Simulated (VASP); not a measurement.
**BN: transverse stress against strain**

BN (zinc blende, F-43m, 5.896 Å³/atom and stress up to 0.06 GPa in the relaxed cell, cube axes along x, y and z) under a strain ε along a cube axis (axis z), the other axes held. r2SCAN in VASP (plane waves, PAW), 600 eV, 14×14×14 Γ-centred mesh, Gaussian smearing 0.05 eV; ions are relaxed, or left where forces stay under 0.02 eV/Å, within the symmetry of each cell. Stress is positive for a compressed cell.

Here s stands for strain and y for stress xx.

```
strain (%)  stress xx (GPa)
----------  ---------------
-1.50                  2.92
-1.00                  1.92
-0.50                  0.97
0.00                   0.06
0.50                  -0.80
1.00                  -1.61
1.50                  -2.39
3.00                      ?
```

Fit y of the 7 rows that show it with a straight line. Means: s 0, y 0.153. About the means, the sum of products is -12.380 and the sum of squares of s is 7.0000; the slope is their ratio. Least squares gives y = 0.153 - 1.7686·s. Residuals (row less fit): 0.114, -0.002, -0.067, -0.093, -0.069, 0.006, 0.110; standard error 0.093 (degrees of freedom: 5). The slope gives the elastic constant C12 = 177 ± 4 GPa (± standard error of the fit, which holds the terms cut off).

What does the fit predict for y at s = 3.00, and how far is the calculated value from it?

y = 0.153 - 1.7686 × 3.0 = -5.153 GPa. The calculation gives -4.47 GPa, 0.683 GPa above the prediction (9.2 % of the range of y in the table). The row lies outside the fitted rows, so this is an extrapolation. From the scatter of the fitted rows alone, a prediction at this place has a standard error of 0.145 GPa, so the miss is 4.7 times that.

A polynomial of degree 2 through the 12 other runs of the series gives -4.44 there, so most of the miss is curvature that the fit leaves out. Rows are the converged runs of the series near zero and its far end, less any whose ions stayed unrelaxed beside relaxed ones; series whose fitted rows scatter by over a few per cent of the range, as at a crossing or softening among them, aren't shown in this form. Most that stay on the fit to the last digits aren't either.
